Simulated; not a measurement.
Levels about the gap of amorphous Si36N48 (84 atoms in a cell of 968 Å³, 2.89 g/cm³; zone centre alone, so wide bands show as single levels with stretches between that a denser mesh fills), at the geometry that PBE relaxed, where it gives -0.6 GPa on a denser mesh. The participation number counts the atoms over which a state spreads; weights are charges in smoothed Voronoi cells. The levels come from a single point, so bond lengths are those of that geometry. Method of the levels: PBE, scalar-relativistic without spin-orbit coupling. Sampling: the zone centre alone; Fermi-Dirac width 0.02 eV; no spin polarisation. At PBE the levels at the filled edge of the gap are localised (band-tail or defect states), and the nearest spread-out levels lie 3.0 eV apart at the zone centre.

A CHGNet melt-quench gave the starting glass, which DFT then relaxed. N atoms were pushed apart under 1.9 Å during the dynamics, to hinder bonds among them. The hot cell started wider than the set density and was brought back towards it in steps. It is the lowest in DFT energy of 2 quenches. It is a model cell: composition and starting density were chosen by hand, and all elements were melted together. No dispersion term was used. Its density started from a set value of 2.89 and ended at 2.89 g/cm³. The simulated quench (nominally 300 K/ps over its main leg) is rapid and tends to freeze in more defects than a deposited or slowly cooled glass has. A cell of this size samples the disorder only roughly. The volume was held where the preparation left it, at a PBE pressure of -0.6 GPa (tension). Stress components on the final sampling reach 5.1 GPa.

```json
[
 {"E - E(highest filled), eV": "-0.70", "filling": "filled", "participation number": "23.3", "largest on": "N, 3 neighbours", "weight N": "0.90", "weight Si": "0.10"},
 {"E - E(highest filled), eV": "-0.63", "filling": "filled", "participation number": "14.8", "largest on": "N, 3 neighbours", "weight N": "0.90", "weight Si": "0.10"},
 {"E - E(highest filled), eV": "-0.57", "filling": "filled", "participation number": "19.6", "largest on": "N, 3 neighbours", "weight N": "0.90", "weight Si": "0.10"},
 {"E - E(highest filled), eV": "-0.48", "filling": "filled", "participation number": "23.0", "largest on": "N, 3 neighbours", "weight N": "0.91", "weight Si": "0.09"},
 {"E - E(highest filled), eV": "-0.33", "filling": "filled", "participation number": "10.7", "largest on": "N, 3 neighbours", "weight N": "0.90", "weight Si": "0.10"},
 {"E - E(highest filled), eV": "-0.06", "filling": "filled", "participation number": "6.2", "largest on": "N, 2 neighbours", "weight N": "0.89", "weight Si": "0.11"},
 {"E - E(highest filled), eV": "0.00", "filling": "filled", "participation number": "3.0", "largest on": "N, 2 neighbours", "weight N": "0.89", "weight Si": "0.11"},
 {"E - E(highest filled), eV": "2.47", "filling": "empty", "participation number": "23.3", "largest on": "Si, 4 neighbours", "weight N": "0.49", "weight Si": "0.51"},
 {"E - E(highest filled), eV": "2.54", "filling": "empty", "participation number": "8.7", "largest on": "Si, 3 neighbours", "weight N": "0.42", "weight Si": "0.58"},
 {"E - E(highest filled), eV": "3.32", "filling": "empty", "participation number": "17.6", "largest on": "Si, 3 neighbours", "weight N": "0.43", "weight Si": "0.57"},
 {"E - E(highest filled), eV": "3.67", "filling": "empty", "participation number": "24.1", "largest on": "Si, 4 neighbours", "weight N": "0.47", "weight Si": "0.53"},
 {"E - E(highest filled), eV": "3.75", "filling": "empty", "participation number": "18.7", "largest on": "Si, 3 neighbours", "weight N": "0.47", "weight Si": "0.53"},
 {"E - E(highest filled), eV": "3.85", "filling": "empty", "participation number": "51.4", "largest on": "Si, 4 neighbours", "weight N": "0.45", "weight Si": "0.55"},
 {"E - E(highest filled), eV": "3.94", "filling": "empty", "participation number": "25.8", "largest on": "Si, 4 neighbours", "weight N": "0.45", "weight Si": "0.55"}
]
```

Most localised among these is the filled level at +0.00 eV, on a N atom, which has 2 neighbours (Si 1.66 Å, Si 1.67 Å).
